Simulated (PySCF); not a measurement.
PySCF 2.14.0, B3LYP/def2-svp: In(Me)3(PH3) (P.[CH3][In]([CH3])[CH3]), 17 atoms. The geometry is a generated start, not checked to be a minimum at this level.

```
Quantity                                                  Result
-------------------------------  -------------------------------
task                                                      energy
method                                                     b3lyp
basis                                                   def2-svp
mf.init_guess                                    minao (default)
mf.DIIS                                          CDIIS (default)
mf.diis_space                                        8 (default)
mf.conv_tol                                      1e-09 (default)
mf.grids.level                                       3 (default)
effective core potentials        those of the basis set, past Kr
basis functions (base settings)                              146
grid points (base settings)                               201104
```

Hardware: Arm Neoverse V2, 96 cores on 1 socket, no SMT, 1 L3 cache group.

Each time is the median wall time of two to five repeats, run one at a time on the otherwise empty machine; start-up is included. Unless noted, each process is bound to its own block of adjacent cores. The times hold for this build (PyPI wheel: OpenMP (GNU), a bundled serial OpenBLAS 0.3.3 under its C layer, NumPy's threaded OpenBLAS held to generic ARMv8 kernels, libcint, Libxc). Scratch files lie in a memory file system.

All on 32 threads, 1 BLAS thread. Base settings, kept where nothing else is said: two_electron_scheme = exact four-centre integrals, mol.max_memory = 4000 MB, mf.direct_scf_tol = 1e-13 (default) (mf.with_df.grids_level_i, mf.with_df.grids_level_f not set). The candidates, on 32 cores each, agree within 1.0 meV/atom in energy:
A. mol.max_memory = 200000 MB
B. two_electron_scheme = COSX exchange (sgx_fit, pjs=False) with fitted J, mf.with_df.grids_level_i = 2 (default), mf.with_df.grids_level_f = 2 (default)
C. the base settings
D. two_electron_scheme = COSX exchange (sgx_fit, pjs) with fitted J, mf.with_df.grids_level_i = 1, mf.with_df.grids_level_f = 3
E. mol.max_memory = 500 MB, mf.direct_scf_tol = 1e-11

Task: Pick the fastest of these ways to run it.

Result: A and C, at 3.0 s, level within 8 % or the scatter of repeats. At the other end E takes 4.0× as long.

| candidate | wall time | repeats | Fock builds (products with the orbital Hessian counted alike) |
|---|---|---|---|
| A | 3.0 s | 2 runs within 1 % | 14 |
| C | 3.0 s | 2 runs within 1 % | 14 |
| B | 8.0 s | 3 runs within 1 % | 14 |
| D | 8.2 s | 3 runs within 3 % | 14 |
| E | 12 s | 2 runs within 2 % | 14 |

From the slowest to the fastest: Without room for the integrals they are computed anew in 14 passes, 9.4 s in all.
